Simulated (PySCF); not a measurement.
PySCF 2.14.0, HF/def2-svp: Ga(Me)(OH)2(HOMe) (CO.[CH3][Ga]([OH])[OH]), 15 atoms. The geometry is a generated start, not checked to be a minimum at this level.

```json
{
  "task": "energy and gradient",
  "basis": "def2-svp",
  "mol.max_memory": "7000 MB",
  "mf.init_guess": "minao (default)",
  "mf.DIIS": "CDIIS (default)",
  "mf.diis_space": "8 (default)",
  "mf.conv_tol": "1e-09 (default)",
  "basis functions (reference run)": "147"
}
```

```xyz
15

Ga     0.1802     0.0329     0.9846
C      1.6543     1.4115     0.8974
H      2.3753     1.1608     0.1210
H      2.1856     1.4789     1.8447
H      1.2303     2.3888     0.6813
O      0.3804    -1.6914     1.3016
H      1.2107    -2.1563     1.2928
O     -1.4670     0.5618     1.3426
H     -2.0177     0.0427     1.9236
C     -1.1036    -0.8718    -1.8175
O     -0.1789     0.0525    -1.2580
H     -2.1338    -0.6104    -1.5661
H     -0.8701    -1.8438    -1.3850
H     -0.9789    -0.9088    -2.9049
H     -0.4669     0.9525    -1.4579
```
Charge 0, spin multiplicity 1.

The reference run uses exact four-centre integrals. Single runs; times are not shown.

Settings tried, all else as in the reference:
- density fitting of J alone, exact K
- density fitting
- density fitting, auxbasis = autoaux
- density fitting, auxbasis = def2-universal-jfit

### Question
Sort the settings: which keep to the reference within 1.0 meV/atom in energy, 10 meV/Å in forces (largest component), and which don't?

### Answer
Within it: density fitting of J alone, exact K; density fitting; density fitting, auxbasis = autoaux. Outside: density fitting, auxbasis = def2-universal-jfit.

```
setting                                          energy against the reference  difference in forces (largest component)
-----------------------------------------------  ----------------------------  ----------------------------------------
density fitting of J alone, exact K                            −0.26 meV/atom                                0.80 meV/Å
density fitting                                                +0.53 meV/atom                                 1.6 meV/Å
density fitting, auxbasis = autoaux                            +0.62 meV/atom                                 6.2 meV/Å
density fitting, auxbasis = def2-universal-jfit               +32000 meV/atom                                9000 meV/Å
```

Total energies are compared; such shifts often cancel in part in energy differences. def2-universal-jfit is made for Coulomb alone and misses functions that exchange needs. Also tried and not ranked: density fitting, auxbasis = def2-universal-jkfit (same energy as a listed run); COSX exchange (sgx_fit, pjs) with fitted J, mf.with_df.grids_level_i = 1, mf.with_df.grids_level_f = 1 (gradient came out as NaN); COSX exchange (sgx_fit, pjs) with fitted J, mf.with_df.grids_level_i = 1, mf.with_df.grids_level_f = 2 (default) (gradient came out as NaN); COSX exchange (sgx_fit, pjs) with fitted J, mf.with_df.grids_level_i = 1, mf.with_df.grids_level_f = 3 (gradient came out as NaN); COSX exchange (sgx_fit, pjs) with fitted J, mf.with_df.grids_level_i = 1, mf.with_df.grids_level_f = 4 (gradient came out as NaN). The tolerance is a choice made for this comparison.
